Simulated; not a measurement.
CrCuO2: element substitutions

The reference is CrCuO₂ (space group R-3m, No. 166; a = 2.964 Å, c = 16.920 Å (hexagonal axes); ferromagnetic).

Each row replaces one element on all its sites; cell and atoms are relaxed.

All numbers come from PBEsol/PAW, no SOC.

```json
[
 {"case": "base", "magnetic state": "ferromagnetic", "band gap": "0.92 eV", "volume per atom": "10.73 Å³"},
 {"case": "Cr → Tl", "magnetic state": "–", "band gap": "zero", "volume per atom": "15.27 Å³"},
 {"case": "Cu → Co", "magnetic state": "ferrimagnetic", "band gap": "zero", "volume per atom": "10.34 Å³"},
 {"case": "O → Se", "magnetic state": "ferromagnetic", "band gap": "(withheld)", "volume per atom": "(withheld)"},
 {"case": "O → Te", "magnetic state": "ferromagnetic", "band gap": "zero", "volume per atom": "26.05 Å³"}
]
```

### Question
Some entries are withheld; estimate them.

### Answer

- O → Se, band gap: 0.25 eV
- O → Se, volume per atom: 20.70 Å³

Spin-orbit coupling, missing from the scalar runs, can matter with Tl. Whether these cells are dynamically stable was not tested. As relaxed here, CrCuSe2 and CrCuTe2 are hypothetical phases, not in the database extracts checked. For TlCuO2 in this form, whether it has been made was not checked. Seeded moments were not kept for Cu → Co. No Hubbard U is applied and the magnetic state is the run's own (TlCuO2 not spin-polarised; CrCuO2 ferromagnetic; CrCoO2 ferrimagnetic); other magnetic orders, which need larger cells, were not tried and can change the gap. Where the two band edges lie in opposite spin channels, the gap is a spin-flip gap. Spin-polarised in the final run: base, CrCoO2, CrCuSe2 and CrCuTe2; the other runs are not. A zero or small gap of TlCuO2 and CrCuSe2 can be the functional's error rather than a property of the material.
